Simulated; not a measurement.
# CsPbBr3: band gap against strain

CsPbBr3 (cubic perovskite, Pm-3m, 43.260 Å³/atom at rest) under an equal strain ε in the (111) plane with the normal axis free, as in a coherent film. PBE in a plane-wave DFT program (PAW, default set), 420 eV, 6×6×6 Γ-centred mesh, Fermi-Dirac smearing 0.05 eV; ions are relaxed within the symmetry of each cell. Gaps are the smallest over the k-mesh and a band path, without spin-orbit coupling; in all rows the valence edge lies at about 0.9 Å⁻¹ from Γ and the conduction edge at about 0.9 Å⁻¹ from Γ.

Here s stands for strain and Eg for gap.

```csv
strain (%),gap (eV)
-2.50,?
-1.50,1.71
-1.00,1.74
-0.50,1.76
0.00,1.78
```

Fit Eg of the 4 rows that show it with a straight line. Means: s -0.75000, Eg 1.748. About the means, the sum of products is 0.057500 and the sum of squares of s is 1.2500; the slope is their ratio. Least squares gives Eg = 1.782 + 0.0460·s. Residuals (row less fit): -0.003, 0.004, 0.001, -0.002; standard error 0.004 (degrees of freedom: 2). Over these rows the gap moves by 4.6 ± 0.3 eV per unit strain.

Task: What does the fit predict for Eg at s = -2.50, and how far is the calculated value from it?

Result: Eg = 1.782 + 0.0460 × (-2.5) = 1.667 eV. The calculation gives 1.67 eV, which the fit meets to the printed digits. The row lies outside the fitted rows, so this is an extrapolation. The fitted rows scatter only by rounding.

The primitive cell can neither tilt nor turn polar against its symmetry, as such crystals can under strain. CsPbBr3 is here the ideal cubic form; the compound distorts at low or room temperature. Spin-orbit coupling is left out, which can shift this property for CsPbBr3. Rows are the converged runs of the series near zero and its far end; series whose fitted rows scatter by over a few per cent of the range, as at a crossing or softening among them, aren't shown in this form. Most that stay on the fit to the last digits aren't either.
